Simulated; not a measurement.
A structure of alpha quartz (0 0 1) on rock-salt MgO (1 1 1) (film strained to the substrate, faces as cut) off equilibrium:

```yaml
crystal:
  lattice:
    - [5.20960, 0.00000, -0.00291]
    - [-2.60480, 4.51165, 0.00155]
    - [-0.44867, 2.00573, 26.08709]
  atoms:
    - { symbol: Mg, position: [0.31063, 0.44577, 0.04692] }
    - { symbol: Mg, position: [0.64897, 0.11684, 0.04223] }
    - { symbol: Mg, position: [0.97939, 0.77901, 0.04181] }
    - { symbol: Mg, position: [0.31017, 0.06870, 0.14055] }
    - { symbol: Mg, position: [0.64471, 0.73756, 0.14060] }
    - { symbol: Mg, position: [0.97527, 0.40305, 0.14085] }
    - { symbol: Mg, position: [0.29963, 0.69422, 0.23466] }
    - { symbol: Mg, position: [0.63243, 0.36126, 0.23469] }
    - { symbol: Mg, position: [0.96675, 0.02832, 0.23466] }
    - { symbol: Mg, position: [0.28733, 0.31896, 0.32924] }
    - { symbol: Mg, position: [0.62088, 0.98556, 0.32925] }
    - { symbol: Mg, position: [0.95448, 0.65266, 0.32930] }
    - { symbol: Mg, position: [0.27647, 0.94505, 0.42349] }
    - { symbol: Mg, position: [0.60830, 0.60988, 0.42323] }
    - { symbol: Mg, position: [0.94132, 0.27702, 0.42332] }
    - { symbol: Mg, position: [0.26092, 0.56336, 0.51951] }
    - { symbol: Mg, position: [0.59697, 0.23373, 0.52260] }
    - { symbol: Mg, position: [0.92431, 0.89579, 0.51923] }
    - { symbol: O, position: [0.31480, 0.75455, 0.09444] }
    - { symbol: O, position: [0.64862, 0.42344, 0.09512] }
    - { symbol: O, position: [0.98349, 0.09251, 0.09438] }
    - { symbol: O, position: [0.30489, 0.38192, 0.18818] }
    - { symbol: O, position: [0.63817, 0.04827, 0.18807] }
    - { symbol: O, position: [0.97192, 0.71579, 0.18805] }
    - { symbol: O, position: [0.29375, 0.00654, 0.28200] }
    - { symbol: O, position: [0.62743, 0.67374, 0.28203] }
    - { symbol: O, position: [0.96013, 0.34025, 0.28202] }
    - { symbol: O, position: [0.28180, 0.63169, 0.37603] }
    - { symbol: O, position: [0.61422, 0.29775, 0.37583] }
    - { symbol: O, position: [0.94829, 0.96535, 0.37599] }
    - { symbol: O, position: [0.27008, 0.25774, 0.47005] }
    - { symbol: O, position: [0.60490, 0.92434, 0.47011] }
    - { symbol: O, position: [0.93548, 0.59027, 0.46857] }
    - { symbol: Si, position: [0.97038, 0.58030, 0.60129] }
    - { symbol: Si, position: [0.45820, 0.54128, 0.74563] }
    - { symbol: Si, position: [0.43938, 0.05564, 0.67661] }
    - { symbol: O, position: [0.53489, 0.85791, 0.71573] }
    - { symbol: O, position: [0.71352, 0.25940, 0.63564] }
    - { symbol: O, position: [0.37157, 0.27603, 0.70811] }
    - { symbol: O, position: [0.14039, 0.82947, 0.64739] }
    - { symbol: Si, position: [0.93878, 0.49179, 0.81466] }
    - { symbol: Si, position: [0.51833, 0.47081, 0.95609] }
    - { symbol: Si, position: [0.42250, 0.96761, 0.88380] }
    - { symbol: O, position: [0.17410, 0.43493, 0.78410] }
    - { symbol: O, position: [0.50885, 0.75996, 0.92129] }
    - { symbol: O, position: [0.70212, 0.17397, 0.84378] }
    - { symbol: O, position: [0.75654, 0.60080, 0.77612] }
    - { symbol: O, position: [0.35692, 0.18647, 0.91589] }
    - { symbol: O, position: [0.12301, 0.75453, 0.85272] }
```

These are PBE (plane waves to 420 eV, PAW) values and carry that method's errors. No spin–orbit coupling; the runs are not spin-polarised. Its k-point mesh 5×5×1, Fermi–Dirac width 0.05 eV.

Question: What forces act on the atoms (eV/Å, in the order given), and what is the pressure?

Answer: 
| atom | Fx | Fy | Fz |
|---|---|---|---|
| Mg1 | -0.139 | -0.074 | 0.754 |
| Mg2 | 0.082 | -0.095 | 0.364 |
| Mg3 | 0.041 | 0.132 | 0.238 |
| Mg4 | -0.021 | -0.049 | 0.187 |
| Mg5 | -0.007 | 0.050 | 0.181 |
| Mg6 | 0.024 | -0.002 | 0.180 |
| Mg7 | -0.014 | 0.016 | 0.201 |
| Mg8 | 0.007 | 0.000 | 0.205 |
| Mg9 | -0.015 | -0.017 | 0.201 |
| Mg10 | 0.005 | 0.002 | -0.147 |
| Mg11 | -0.006 | 0.006 | -0.154 |
| Mg12 | -0.001 | -0.005 | -0.153 |
| Mg13 | -0.009 | -0.023 | -0.130 |
| Mg14 | 0.047 | -0.011 | -0.115 |
| Mg15 | -0.023 | 0.045 | -0.124 |
| Mg16 | 0.242 | 0.020 | -0.462 |
| Mg17 | -0.089 | -0.004 | -0.552 |
| Mg18 | -0.103 | 0.098 | -0.550 |
| O19 | -0.083 | 0.112 | -0.426 |
| O20 | -0.054 | 0.012 | -1.022 |
| O21 | -0.053 | -0.116 | -0.416 |
| O22 | 0.015 | 0.001 | -0.196 |
| O23 | -0.018 | 0.026 | -0.180 |
| O24 | -0.017 | -0.027 | -0.174 |
| O25 | -0.016 | 0.007 | -0.018 |
| O26 | -0.017 | -0.009 | -0.020 |
| O27 | 0.012 | 0.000 | -0.022 |
| O28 | 0.012 | 0.003 | 0.136 |
| O29 | 0.005 | 0.005 | 0.174 |
| O30 | -0.008 | 0.004 | 0.146 |
| O31 | -0.027 | -0.080 | 0.492 |
| O32 | -0.123 | -0.079 | 0.505 |
| O33 | 0.119 | 0.037 | 0.723 |
| Si34 | -0.405 | -0.028 | 1.681 |
| Si35 | 0.022 | 0.083 | 0.252 |
| Si36 | 0.206 | 0.171 | 0.340 |
| O37 | -0.172 | 0.172 | -0.411 |
| O38 | 0.454 | 0.994 | -0.575 |
| O39 | 0.062 | -0.276 | -0.351 |
| O40 | -0.234 | -1.067 | -0.964 |
| Si41 | 0.091 | -0.129 | -0.457 |
| Si42 | -1.117 | 0.018 | -1.243 |
| Si43 | 0.289 | -0.119 | -0.618 |
| O44 | -0.031 | 0.022 | 0.020 |
| O45 | 0.930 | -1.074 | 0.720 |
| O46 | -0.149 | -0.172 | 0.418 |
| O47 | 0.023 | -0.005 | 0.080 |
| O48 | 0.214 | 1.138 | 0.809 |
| O49 | 0.051 | 0.286 | 0.475 |

Pressure: -1.43 GPa.
